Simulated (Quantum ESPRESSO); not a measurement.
# Worked example: self-consistent single point of an MoS2 monolayer (P-6m2, 3 atoms in the cell, with vacuum along c) in Quantum ESPRESSO

Level of theory: LDA (PW92), PseudoDojo standard norm-conserving (LDA) pseudopotentials (plane waves; Quantum ESPRESSO).

This input was run:

```fortran
&control
   calculation = 'scf'
   prefix = 'MoS2'
   outdir = './out'
   pseudo_dir = './'
   verbosity = 'high'
   tprnfor = .true.
   tstress = .true.
/
&system
   ibrav = 0
   nat = 3
   ntyp = 2
   ecutwfc = 80
   occupations = 'fixed'
   nbnd = 15
/
&electrons
   conv_thr = 1e-10
   mixing_beta = 0.3
/
ATOMIC_SPECIES
Mo    95.9500  Mo.upf
S     32.0600  S.upf
ATOMIC_POSITIONS crystal
Mo    0.0000000000    0.0000000000    0.0000000000
S     0.3333333333    0.6666666667    0.0894900000
S     0.3333333333    0.6666666667    0.9105100000
K_POINTS automatic
6 6 1  0 0 0
CELL_PARAMETERS angstrom
   3.1449646628     0.0000000000     0.0000000000
  -1.5724823314     2.7236192920     0.0000000000
   0.0000000000     0.0000000000    17.1213840000
```

Output (repeated stretches shortened):

```
     Message from routine setup:
     using ibrav=0 with symmetry is DISCOURAGED, use correct ibrav instead
     G-vector sticks info
     --------------------
     sticks:   dense  smooth     PW     G-vecs:    dense   smooth      PW
     Sum         769     769    223                95513    95513   14925

     bravais-lattice index     =            0
     lattice parameter (alat)  =       5.9431  a.u.
     unit-cell volume          =     989.6865 (a.u.)^3
     number of atoms/cell      =            3
     number of atomic types    =            2
     number of electrons       =        26.00
     number of Kohn-Sham states=           15
     kinetic-energy cutoff     =      80.0000  Ry
     charge density cutoff     =     320.0000  Ry
     scf convergence threshold =      1.0E-10
     mixing beta               =       0.3000
     number of iterations used =            8  plain     mixing
     Exchange-correlation= SLA  PW   NOGX NOGC
                           (   1   4   0   0   0   0   0)

     crystal axes: (cart. coord. in units of alat)
               a(1) = (   1.000000   0.000000   0.000000 )
               a(2) = (  -0.500000   0.866025   0.000000 )
               a(3) = (   0.000000   0.000000   5.444062 )

     reciprocal axes: (cart. coord. in units 2 pi/alat)
               b(1) = (  1.000000  0.577350 -0.000000 )
               b(2) = (  0.000000  1.154701  0.000000 )
               b(3) = (  0.000000 -0.000000  0.183686 )

     ./Mo.upf
     Pseudo is Norm-conserving + core correction, Zval = 14.0
     Using radial grid of 1602 points,  6 beta functions with:

     ./S.upf
     Pseudo is Norm-conserving + core correction, Zval =  6.0
     Using radial grid of 1132 points,  6 beta functions with:

     atomic species   valence    mass     pseudopotential
     Mo               14.00    95.95000     Mo( 1.00)
     S                 6.00    32.06000     S ( 1.00)

     12 Sym. Ops. (no inversion) found

   Cartesian axes

     site n.     atom                  positions (alat units)
         1        Mo     tau(   1) = (   0.0000000   0.0000000   0.0000000  )
         2        S      tau(   2) = (  -0.0000000   0.5773503   0.4871891  )
         3        S      tau(   3) = (  -0.0000000   0.5773503   4.9568733  )

   Crystallographic axes

     site n.     atom                  positions (cryst. coord.)
         1        Mo     tau(   1) = (  0.0000000  0.0000000  0.0000000  )
         2        S      tau(   2) = (  0.3333333  0.6666667  0.0894900  )
         3        S      tau(   3) = (  0.3333333  0.6666667  0.9105100  )

     number of k points=     7
                       cart. coord. in units 2pi/alat
        k(    1) = (   0.0000000   0.0000000   0.0000000), wk =   0.0555556
        k(    2) = (   0.0000000   0.1924501   0.0000000), wk =   0.3333333
        k(    3) = (   0.0000000   0.3849002   0.0000000), wk =   0.3333333
        k(    4) = (   0.0000000  -0.5773503   0.0000000), wk =   0.1666667
        k(    5) = (   0.1666667   0.2886751   0.0000000), wk =   0.3333333
        k(    6) = (   0.1666667   0.4811252   0.0000000), wk =   0.6666667
        k(    7) = (   0.3333333   0.5773503   0.0000000), wk =   0.1111111

     Dense  grid:    95513 G-vectors     FFT dimensions: (  36,  36, 192)

     Initial potential from superposition of free atoms

     starting charge      25.9988, renormalised to      26.0000

     negative rho (up, down):  2.031E-05 0.000E+00

     Self-consistent Calculation

     iteration #  1     ecut=    80.00 Ry     beta= 0.30
     Davidson diagonalization with overlap

---- Real-time Memory Report at c_bands before calling an iterative solver
           109 MiB given to the printing process from OS
            78 MiB allocation reported by mallinfo(arena+hblkhd)
------------------
     ethr =  1.00E-02,  avg # of iterations =  2.0

     negative rho (up, down):  8.473E-08 0.000E+00

     total energy              =    -185.08644993 Ry
     estimated scf accuracy    <       0.38742140 Ry

     iteration #  2     ecut=    80.00 Ry     beta= 0.30
     Davidson diagonalization with overlap

---- Real-time Memory Report at c_bands before calling an iterative solver
           135 MiB given to the printing process from OS
           107 MiB allocation reported by mallinfo(arena+hblkhd)
------------------
     ethr =  1.49E-03,  avg # of iterations =  4.7

     negative rho (up, down):  3.278E-08 0.000E+00

     total energy              =    -185.16301765 Ry
     estimated scf accuracy    <       0.22176637 Ry

     iteration #  3     ecut=    80.00 Ry     beta= 0.30
     Davidson diagonalization with overlap

---- Real-time Memory Report at c_bands before calling an iterative solver
           139 MiB given to the printing process from OS
           110 MiB allocation reported by mallinfo(arena+hblkhd)
------------------
     ethr =  8.53E-04,  avg # of iterations =  2.0

     total energy              =    -185.17318287 Ry
     estimated scf accuracy    <       0.02547250 Ry

   [... 11 blocks of this kind left out ...]

     iteration # 15     ecut=    80.00 Ry     beta= 0.30
     Davidson diagonalization with overlap

---- Real-time Memory Report at c_bands before calling an iterative solver
           159 MiB given to the printing process from OS
           131 MiB allocation reported by mallinfo(arena+hblkhd)
------------------
     ethr =  4.93E-11,  avg # of iterations =  5.9

     total energy              =    -185.18270981 Ry
     estimated scf accuracy    <          1.4E-10 Ry

     iteration # 16     ecut=    80.00 Ry     beta= 0.30
     Davidson diagonalization with overlap

---- Real-time Memory Report at c_bands before calling an iterative solver
           159 MiB given to the printing process from OS
           131 MiB allocation reported by mallinfo(arena+hblkhd)
------------------
     ethr =  5.24E-13,  avg # of iterations =  4.4

     End of self-consistent calculation

          k = 0.0000 0.0000 0.0000 ( 12039 PWs)   bands (ev):

   -60.9015 -35.1483 -34.8853 -34.8853 -14.4981 -13.0413  -6.0609  -3.0195
    -3.0195  -2.0155  -1.8289  -1.8289  -0.2217   2.6429   2.6429

     occupation numbers
     1.0000   1.0000   1.0000   1.0000   1.0000   1.0000   1.0000   1.0000
     1.0000   1.0000   1.0000   1.0000   1.0000   0.0000   0.0000

          k = 0.0000 0.1925 0.0000 ( 12007 PWs)   bands (ev):

   -60.8902 -35.1260 -34.9969 -34.9106 -14.0757 -12.8825  -5.6430  -3.7642
    -3.2763  -2.5780  -2.4026  -1.2692  -0.5119   2.1813   2.4318

     occupation numbers
     1.0000   1.0000   1.0000   1.0000   1.0000   1.0000   1.0000   1.0000
     1.0000   1.0000   1.0000   1.0000   1.0000   0.0000   0.0000

   [... 5 blocks of this kind left out ...]

     highest occupied, lowest unoccupied level (ev):    -0.2217    1.4550

!    total energy              =    -185.18270981 Ry
     estimated scf accuracy    <          1.5E-11 Ry

     The total energy is the sum of the following terms:
     one-electron contribution =    -909.88362493 Ry
     hartree contribution      =     456.02436848 Ry
     xc contribution           =     -33.29817516 Ry
     ewald contribution        =     301.97472180 Ry

     convergence has been achieved in  16 iterations

     Forces acting on atoms (cartesian axes, Ry/au):

     atom    1 type  1   force =     0.00000000    0.00000000    0.00000000
     atom    2 type  2   force =    -0.00000000   -0.00000000    0.00993207
     atom    3 type  2   force =     0.00000000    0.00000000   -0.00993207

     Total force =     0.014046     Total SCF correction =     0.000009

          total   stress  (Ry/bohr**3)                   (kbar)     P=       -0.53
  -0.00003426   0.00000000  -0.00000000           -5.04        0.00       -0.00
   0.00000000  -0.00003426  -0.00000000            0.00       -5.04       -0.00
  -0.00000000  -0.00000000   0.00005777           -0.00       -0.00        8.50

   JOB DONE.
```

The run converged in 16 iterations. The stress and pressure are averaged over the whole cell, vacuum included, so they aren't those of bulk MoS2.

The starting cell comes from a database of computed structures (which also holds hypothetical and non-ambient phases and stackings), without a prior relaxation at this level. Its lattice was rescaled by a random factor within 2.5 % of one.

Cost on one core of a shared machine: roughly 50 s.
